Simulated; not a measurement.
BaF2 (Pnma, No. 62, 12 atoms in the cell; start mp-555585; a measured phase of this formula has another space group), treated with LDA (PAW).

Settings: plane-wave cutoff 520 eV, 6×8×4 k mesh (along the axes of the cell as run), Fermi–Dirac smearing 0.01 eV, scalar-relativistic PAW data made under PBE.

Cell (relaxed with PBEsol):

```
BaF2
1.0
    6.64430     0.00000     0.00000
    0.00000     4.01257     0.00000
    0.00000     0.00000     7.85785
Ba F
4 8
Direct
  0.24981   0.75000   0.11449
  0.75019   0.25000   0.88551
  0.25019   0.25000   0.61449
  0.74981   0.75000   0.38551
  0.02780   0.25000   0.33298
  0.97220   0.75000   0.66702
  0.47220   0.75000   0.83298
  0.52780   0.25000   0.16702
  0.64120   0.25000   0.57031
  0.35880   0.75000   0.42969
  0.85880   0.75000   0.07031
  0.14120   0.25000   0.92969
```

Problem. Give the computed band gap.

Solution. 
- band gap: 6.98 eV

Note: cell and atoms aren't relaxed at this level (largest force component 0.04 eV/Å, pressure -3.3 GPa).

Spin–orbit coupling is not included.

It cost very roughly 2.1 core-minutes of CPU time.

A start named mp-… is a Materials Project structure, which need not be a measured phase.
